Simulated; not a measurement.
# How the cohesive energy of Ge₂Sb₂Te₅ (P-3m1, No. 164, 9 atoms in the cell; start mp-3534) moves with the method

No measured value is used here.

| level (code) | value (eV/atom) | cell (Å³/atom) |
|---|---|---|
| LDA | 3.74 | 28.34 |
| PBE | ___ | 31.60 |
| PBEsol | 3.27 | 29.05 |
| PBE-D3(BJ) | 3.28 | 30.07 |
| r²SCAN | ___ | 31.40 |
| r²SCAN+rVV10 | 2.99 | 30.21 |

Task: Complete the blanks.

Result: 
- PBE, value (eV/atom): 2.86
- r²SCAN, value (eV/atom): 2.75

Free atoms are spin-polarised, in the lowest state found; at levels without +SOC their spin–orbit coupling is left out.  Density-functional levels without +SOC have no spin–orbit coupling, which shifts binding energies of heavy elements. LDA, PBE, PBEsol, PBE-D3(BJ), r²SCAN, r²SCAN+rVV10: the relaxation could not lower the start's symmetry, so the cell can be a saddle point above a distorted one. Each level is taken at its own relaxed cell. PBE-D3(BJ): the run warned that a distance lies near a switch of the dispersion term, which can move the cell. Cutoffs differ between the levels. The program's density-functional and Hartree–Fock values are scalar-relativistic unless marked +SOC, with PAW data made under PBE.

A start named mp-… is a Materials Project structure, which need not be a measured phase.
